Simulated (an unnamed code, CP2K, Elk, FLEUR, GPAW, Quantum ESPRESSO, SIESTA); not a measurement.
## Sb₂Te₃ (R-3m, 5 atoms in the cell) computed with different codes at matched settings

Self-consistent single point.

```
CELL_PARAMETERS angstrom
      2.11516     1.22119    10.41134
     -2.11516     1.22119    10.41134
      0.00000    -2.44238    10.41134
ATOMIC_POSITIONS crystal
  Sb 0.60420 0.60420 0.60420
  Sb 0.39580 0.39580 0.39580
  Te 0.78254 0.78254 0.78254
  Te 0.21746 0.21746 0.21746
  Te 0.00000 0.00000 0.00000
```

Shared settings, as the unnamed code writes them: kpoints.mp_grid.grid = 4 4 4; scf.occupations.method = gaussian; scf.occupations.width = 0.05 eV. Potentials and cutoffs stand in the table.

```json
[
 {"code": "CP2K", "model": "PBEsol, GPW, DZVP-MOLOPT-SR-GTH basis, GTH-PBE potentials (GTH_POTENTIALS)", "pressure (GPa)": "3.11", "largest force (eV/Å)": "0.626", "gap on the mesh (eV)": "0.218", "cutoff": "grid 400 Ry"},
 {"code": "SIESTA", "model": "GGA PBEsol, numerical atomic orbitals TZP, PseudoDojo PBEsol standard norm-conserving potentials (rewritten from UPF to PSML)", "pressure (GPa)": "1.37", "largest force (eV/Å)": "0.821", "gap on the mesh (eV)": "0.270", "cutoff": "grid 350 Ry"},
 {"code": "GPAW", "model": "PBEsol, GPAW PAW datasets PBEsol (made by gpaw-setup)", "pressure (GPa)": "0.50", "largest force (eV/Å)": "0.227", "gap on the mesh (eV)": "0.234", "cutoff": "600 eV"},
 {"code": "Elk", "model": "PBEsol, all-electron FP-LAPW, Elk's shipped species files, APW+lo basis with extra local orbitals", "pressure (GPa)": "–", "largest force (eV/Å)": "0.225", "gap on the mesh (eV)": "0.237", "cutoff": "rgkmax 7.5"},
 {"code": "Quantum ESPRESSO", "model": "PBEsol, PSlibrary ultrasoft (PBE) pseudopotentials", "pressure (GPa)": "1.01", "largest force (eV/Å)": "0.314", "gap on the mesh (eV)": "0.235", "cutoff": "40 Ry"},
 {"code": "unnamed code", "model": "PBEsol, default PAW files made with PBE", "pressure (GPa)": "0.80", "largest force (eV/Å)": "0.262", "gap on the mesh (eV)": "0.240", "cutoff": "420 eV"},
 {"code": "FLEUR", "model": "PBEsol, all-electron FLAPW (FLEUR), scalar-relativistic valence", "pressure (GPa)": "–", "largest force (eV/Å)": "0.276", "gap on the mesh (eV)": "0.243", "cutoff": "Kmax 3.9 1/bohr"}
]
```

Size of the force on each atom (eV/Å): Sizes of forces hide their directions.

```json
[
 {"code": "CP2K", "Sb1": "0.229", "Sb2": "0.229", "Te3": "0.626", "Te4": "0.626", "Te5": "0.000"},
 {"code": "SIESTA", "Sb1": "0.353", "Sb2": "0.353", "Te3": "0.821", "Te4": "0.821", "Te5": "0.000"},
 {"code": "GPAW", "Sb1": "0.104", "Sb2": "0.104", "Te3": "0.227", "Te4": "0.227", "Te5": "0.000"},
 {"code": "Elk", "Sb1": "0.068", "Sb2": "0.068", "Te3": "0.225", "Te4": "0.225", "Te5": "0.000"},
 {"code": "Quantum ESPRESSO", "Sb1": "0.152", "Sb2": "0.152", "Te3": "0.314", "Te4": "0.314", "Te5": "0.000"},
 {"code": "unnamed code", "Sb1": "0.104", "Sb2": "0.104", "Te3": "0.262", "Te4": "0.262", "Te5": "0.000"},
 {"code": "FLEUR", "Sb1": "0.114", "Sb2": "0.114", "Te3": "0.276", "Te4": "0.276", "Te5": "0.000"}
]
```

A dash marks a value that a program does not give, or that is left out as unsure.

Gaps are read on the mesh.

On the unnamed code's run: spin-orbit coupling is off.

The spread over the programs that give each value: pressure within 2.61 GPa; largest force within 0.596 eV/Å; gap on the mesh within 0.052 eV.

CP2K and SIESTA use small atom-centred bases, whose incompleteness enters pressures, forces and empty levels differently from a plane-wave cutoff. Elk and FLEUR treat all electrons, but the usual bases taken here (sphere radii, linearisation, local orbitals, empty states) were not tested for convergence, so the values are no reference for the others. The unnamed code's pressure is given at a fixed set of plane waves, as the other plane-wave codes print theirs; with its correction for the finite basis it is 0.83 GPa. In the pressure, CP2K (by 2.31) lies more than 1 GPa from the median of the plane-wave programs. In the force vectors, CP2K (by 0.363) and SIESTA (by 0.558) lie more than 0.08 eV/Å from the median of the plane-wave programs.

The starting cell comes from a database of computed structures (which also holds hypothetical and non-ambient phases and stackings), without a prior relaxation at this level. Its lattice was rescaled by a random factor within 2.5 % of one.

Keys are those of the unnamed code.
